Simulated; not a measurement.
Symmetric slabs, relaxed from ideal cuts in 1x1 cells, of rock-salt compounds: surface energy (J/m²) by functional, in the program (plane waves, PAW). All structures are PBE's; the other columns are single points with references at the same level. No spin-orbit coupling, Hubbard U or dispersion. HSE06 ran on coarser k-meshes, so part of its shift is the mesh's.

```json
[
 {"system": "rock-salt CdO (100) (cut with Cd + O on top), ideal cut with outer spacing 2.38 Å", "PBE": "0.55", "LDA": "0.93", "PBEsol": "0.75", "RPBE": "(withheld)", "r2SCAN": "0.82", "HSE06": "–"},
 {"system": "rock-salt PbS (100) (cut with Pb + S on top), ideal cut with outer spacing 3.00 Å", "PBE": "0.19", "LDA": "0.33", "PBEsol": "0.27", "RPBE": "0.10", "r2SCAN": "0.25", "HSE06": "0.19"},
 {"system": "rock-salt PbSe (100) (cut with Pb + Se on top), ideal cut with outer spacing 3.11 Å", "PBE": "0.19", "LDA": "(withheld)", "PBEsol": "0.26", "RPBE": "0.10", "r2SCAN": "0.25", "HSE06": "0.20"},
 {"system": "rock-salt AgCl (110) (cut with Ag + Cl on top), ideal cut with outer spacing 1.98 Å", "PBE": "0.27", "LDA": "0.51", "PBEsol": "0.38", "RPBE": "0.13", "r2SCAN": "0.41", "HSE06": "0.28"},
 {"system": "rock-salt PbSe (110) (cut with Pb + Se on top), ideal cut with outer spacing 2.20 Å", "PBE": "0.27", "LDA": "0.46", "PBEsol": "0.38", "RPBE": "0.15", "r2SCAN": "0.33", "HSE06": "0.31"},
 {"system": "rock-salt SnTe (100) (cut with Sn + Te on top), ideal cut with outer spacing 3.20 Å", "PBE": "0.16", "LDA": "0.29", "PBEsol": "0.24", "RPBE": "0.08", "r2SCAN": "0.20", "HSE06": "0.17"},
 {"system": "rock-salt PbTe (110) (cut with Pb + Te on top), ideal cut with outer spacing 2.32 Å", "PBE": "0.24", "LDA": "0.41", "PBEsol": "0.34", "RPBE": "0.12", "r2SCAN": "0.29", "HSE06": "0.28"},
 {"system": "rock-salt LiF (110) (cut with F + Li on top), ideal cut with outer spacing 1.44 Å", "PBE": "0.74", "LDA": "0.95", "PBEsol": "0.81", "RPBE": "0.61", "r2SCAN": "0.91", "HSE06": "0.79"},
 {"system": "rock-salt CaO (100) (cut with Ca + O on top), ideal cut with outer spacing 2.42 Å", "PBE": "0.64", "LDA": "0.90", "PBEsol": "0.76", "RPBE": "0.50", "r2SCAN": "0.81", "HSE06": "0.72"},
 {"system": "rock-salt PbTe (100) (cut with Pb + Te on top), ideal cut with outer spacing 3.29 Å", "PBE": "0.17", "LDA": "0.29", "PBEsol": "0.24", "RPBE": "0.09", "r2SCAN": "0.22", "HSE06": "0.19"},
 {"system": "rock-salt MgO (110) (cut with Mg + O on top), ideal cut with outer spacing 1.50 Å", "PBE": "2.14", "LDA": "(withheld)", "PBEsol": "(withheld)", "RPBE": "1.96", "r2SCAN": "2.44", "HSE06": "2.34"},
 {"system": "rock-salt MgO (100) (cut with Mg + O on top), ideal cut with outer spacing 2.13 Å", "PBE": "0.88", "LDA": "1.24", "PBEsol": "1.06", "RPBE": "0.69", "r2SCAN": "1.14", "HSE06": "1.04"}
]
```

Fill in the missing entries.


- rock-salt CdO (100) (cut with Cd + O on top), ideal cut with outer spacing 2.38 Å, RPBE: 0.36
- rock-salt PbSe (100) (cut with Pb + Se on top), ideal cut with outer spacing 3.11 Å, LDA: 0.32
- rock-salt MgO (110) (cut with Mg + O on top), ideal cut with outer spacing 1.50 Å, LDA: 2.46
- rock-salt MgO (110) (cut with Mg + O on top), ideal cut with outer spacing 1.50 Å, PBEsol: 2.30

The rows are a random draw from the class, without slabs that broke up, higher cuts of a face and adsorbates that left their site. Mean shift from PBE over these rows: LDA 0.22 J/m² (from 0.12 to 0.38, 12 rows); PBEsol 0.11 J/m² (from 0.07 to 0.20, 12 rows); RPBE -0.13 J/m² (from -0.19 to -0.08, 12 rows); r2SCAN 0.14 J/m² (from 0.04 to 0.31, 12 rows); HSE06 0.06 J/m² (from 0.00 to 0.20, 11 rows).

The program is a first-principles code.
